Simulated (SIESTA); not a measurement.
Worked example: self-consistent single point of YCuO₂ (R-3m, 4 atoms in the cell) in SIESTA.

Method: LDA PW92, numerical atomic orbitals TZP, PseudoDojo LDA standard norm-conserving potentials (rewritten from UPF to PSML) in SIESTA.

```xyz
4
Lattice="1.7653 1.0192 5.6727 -1.7653 1.0192 5.6727 0.0000 -2.0384 5.6727" Properties=species:S:1:pos:R:3 pbc="T T T"
Y      0.0000     0.0000     8.5091
Cu     0.0000     0.0000     0.0000
O      0.0000     0.0000     1.8114
O      0.0000     0.0000    15.2068
```

Reference input (self-consistent single point, DFT, LDA PW92, numerical atomic orbitals TZP, PseudoDojo LDA standard norm-conserving potentials (rewritten from UPF to PSML)): XC.functional = LDA; XC.authors = PW92; potentials = PseudoDojo LDA standard; PAO.BasisSize = TZP; PAO.EnergyShift = 0.005 Ry; MeshCutoff = 350 Ry; kgrid.MonkhorstPack = 6 6 6; OccupationFunction = FD; ElectronicTemperature = 10 K; MaxSCFIterations = 150; SCF.Mixer.Method = Pulay; SCF.Mixer.Weight = 0.1. This run's input differs from it in these lines:

```diff
@@ -31,5 +31,5 @@
 %block kgrid.MonkhorstPack
-    6   0   0  0.0
-    0   6   0  0.0
-    0   0   6  0.0
+    5   0   0  0.0
+    0   5   0  0.0
+    0   0   5  0.0
 %endblock kgrid.MonkhorstPack
```

Output (repeated stretches shortened):

```
        iscf     Eharris(eV)        E_KS(eV)     FreeEng(eV)     dDmax    Ef(eV) dHmax(eV)
   scf:    1    -5956.189735    -6770.327422    -6770.327546  1.909931 -0.781847135.217709
   scf:    2    -7134.975226    -7164.309834    -7164.309834  2.017747 -6.563807 14.900953
   scf:    3    -7168.329930    -7166.413252    -7166.413252  0.100234 -5.952696 11.092180
   scf:    4    -7169.275311    -7169.276217    -7169.276217  0.428552 -4.212602  3.084190
   scf:    5    -7166.376026    -7168.488274    -7168.488274  0.355930 -5.854725  7.388225
   [... 8 lines left out ...]
   scf:   14    -7169.477381    -7169.477382    -7169.477382  0.000199 -4.919061  0.004233
   scf:   15    -7169.477383    -7169.477383    -7169.477383  0.000111 -4.918656  0.000571
   scf:   16    -7169.477383    -7169.477383    -7169.477383  0.000017 -4.918573  0.000009
   scf:   17    -7169.477383    -7169.477383    -7169.477383  0.000001 -4.918571  0.000006
SCF Convergence by DM+H criterion
max |DM_out - DM_in|         :     0.0000008302
max |H_out - H_in|      (eV) :     0.0000055534
SCF cycle converged after 17 iterations

Using DM_out to compute the final energy and forces

siesta: E_KS(eV) =            -7169.4774

siesta: E_KS - E_eggbox =     -7169.4774

siesta: Atomic forces (eV/Ang):
     1    0.000000    0.000000   -0.000000
     2    0.000000    0.000000    0.000000
     3   -0.000000    0.000001    0.021052
     4   -0.000000   -0.000001   -0.021052
   Tot    0.000000   -0.000000   -0.000000
   Max    0.021052
   Res    0.008595    sqrt( Sum f_i^2 / 3N )
   Max    0.021052    constrained

Stress tensor Voigt[x,y,z,yz,xz,xy] (kbar):       53.27       53.27       53.78        0.00       -0.00       -0.00
(Free)E + p*V (eV/cell)    -7171.5201
   [... lines left out ...]
siesta: FreeEng =     -7169.477383
   [... lines left out ...]
siesta:     0.033249   -0.000000    0.000000
siesta:    -0.000000    0.033249    0.000000
siesta:    -0.000000    0.000000    0.033568

siesta: Cell volume =         61.239957 Ang**3

siesta: Pressure (static):
siesta:                Solid            Molecule  Units
siesta:          -0.00036328         -0.00034657  Ry/Bohr**3
siesta:          -0.03335518         -0.03182022  eV/Ang**3
siesta:         -53.44089652        -50.98161638  kBar
```

The run converged in 17 iterations. Against the reference run the free energy is nearly the same (within 1 meV/atom), the pressure moves little (-5.35 to -5.34 GPa), the largest force hardly changes (0.020 to 0.021 eV/Å) and the gap on the mesh goes from 2.649 to 2.732 eV.

The starting cell comes from a database of computed structures (which also holds hypothetical and non-ambient phases and stackings), without a prior relaxation at this level. Values carry the incompleteness of an atom-centred basis. With a pressure of about -5 GPa the cell is away from its equilibrium volume at this level. Another mesh or the band path of this cell gives a smaller gap, so this value is not converged in the mesh.

Cost on one core of a shared machine: roughly 90 s.
